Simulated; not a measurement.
Consider Mn3Sn (space group P6_3/mmc, No. 194; a = 5.367 Å, c = 4.246 Å), computed as a collinear ferromagnet. The real compound is a noncollinear antiferromagnet with larger Mn moments.

Method: DFT with PBEsol, PAW potentials and a 420 eV plane-wave cutoff, without spin-orbit coupling.

One change was made to it. Results:

```
quantity                             base       after
-----------------------------  ----------  ----------
shortest interatomic distance     2.428 Å     2.393 Å
density                        8.89 g/cm³  9.58 g/cm³
largest site moment                1.6 μB      1.4 μB
```

Question: Name the change that was made.
(A) 15 GPa
(B) 30 GPa
(C) 3 GPa
(D) 7 GPa

Answer: A, 15 GPa. For comparison, the largest site moment in the other runs: 7 GPa gives 1.5 μB; 30 GPa gives 1.3 μB; 3 GPa gives 1.6 μB.

The magnetic state is the one reached from the starting moments; lower states were not searched for. Relaxations can't break the symmetry they start with, and stability was not tested. The cell may lie outside the range where this phase exists.
